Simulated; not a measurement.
ZrSiO4: pressure series

The parent structure is ZrSiO₄ (space group I4_1/amd, No. 141).

```cif
data_O16Si4Zr4
_chemical_formula_sum 'O16 Si4 Zr4'
_space_group_name_H-M_alt 'I41/amd :1'
_space_group_IT_number 141
_space_group_name_Hall 'I 4bw 2bw -1bw'
_cell_length_a 6.67757
_cell_length_b 6.67757
_cell_length_c 6.02395
_cell_angle_alpha 90.000
_cell_angle_beta 90.000
_cell_angle_gamma 90.000
loop_
_atom_site_label
_atom_site_type_symbol
_atom_site_symmetry_multiplicity
_atom_site_Wyckoff_symbol
_atom_site_fract_x
_atom_site_fract_y
_atom_site_fract_z
_atom_site_occupancy
O1 O 16 h 0.31621 0.00000 0.06965 1
Si1 Si 4 b 0.00000 0.00000 0.50000 1
Zr1 Zr 4 a 0.00000 0.00000 0.00000 1
```
(The calculation used a cell of 12 atoms; values per cell refer to that cell.)

Cell and atoms are relaxed at each pressure.

Levels (PAW, earlier PAW set): PBE (420 eV, without spin-orbit coupling); r2SCAN (500 eV, no spin-orbit coupling).

The base cell above is that of PBE; each level relaxes its own structures.

| case | lattice parameter a, PBE | lattice parameter a, r2SCAN |
|---|---|---|
| pressure −2 GPa | 12.671 bohr | 12.561 bohr |
| pressure −1 GPa | 12.644 bohr | … |
| pressure 3 GPa | 12.546 bohr | … |
| pressure 7 GPa | 12.460 bohr | … |
| pressure 15 GPa | 12.313 bohr | 12.242 bohr |
| pressure 30 GPa | 12.094 bohr | 12.038 bohr |
| pressure 50 GPa | 11.869 bohr | … |
| pressure 75 GPa | 11.649 bohr | 11.615 bohr |
| pressure 100 GPa | 11.471 bohr | 11.443 bohr |

Some entries are withheld; estimate them.


- pressure −1 GPa, lattice parameter a, r2SCAN: 12.538 bohr
- pressure 3 GPa, lattice parameter a, r2SCAN: 12.452 bohr
- pressure 7 GPa, lattice parameter a, r2SCAN: 12.375 bohr
- pressure 50 GPa, lattice parameter a, r2SCAN: 11.826 bohr

PBE lies above r2SCAN in every row, by 0.027 bohr to 0.110 bohr. They put the cases in the same order.

Load acts through the strain it causes; cell and atoms are relaxed under it. Stability against distortions was not tested. Competing high-pressure phases were not computed.
